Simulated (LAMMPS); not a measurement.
System: Ge (diamond structure), 4096 atoms, at 200 K and 0 GPa, heated as the crystal.

All values are model results, not measurements: classical MD, pair style tersoff, file SiCGe.tersoff (SiCGe.tersoff-Si(D)-Ge); code LAMMPS.

| Quantity | Value |
|---|---|
| state found | crystal; no diffusion seen in 30 ps |
| density | 5.3032 ± 0.0001 g/cm³ |
| volume per atom | 22.7419 ± 0.0001 Å³ |
| enthalpy per atom | -3.7985 ± 0.0001 eV |
| first peak of g(r) | 2.46 Å, height 10.6 |
| coordination number | 4.00 (counted to 3.18 Å) |
| most common Ge-Ge-Ge angle | in the 3° bin centred on 109.5° (mean of all 109°) |
| mean frequency of the velocity spectrum | 6.6 THz |
| cost | around 7 core-minutes (rough) |

Potential: file SiCGe.tersoff of the LAMMPS distribution; its header cites Tersoff, Phys Rev B, 39, 5566 (1989).

States go by the mean squared displacement: a species diffuses where it passes 1.5 Å², still rises and gives D over 1e-6 cm²/s; a crystal has left its structure where atoms lie 0.35 Å off their sites on average or a cubic box changes its shape by 3 %.

Errors shown are sampling errors alone.
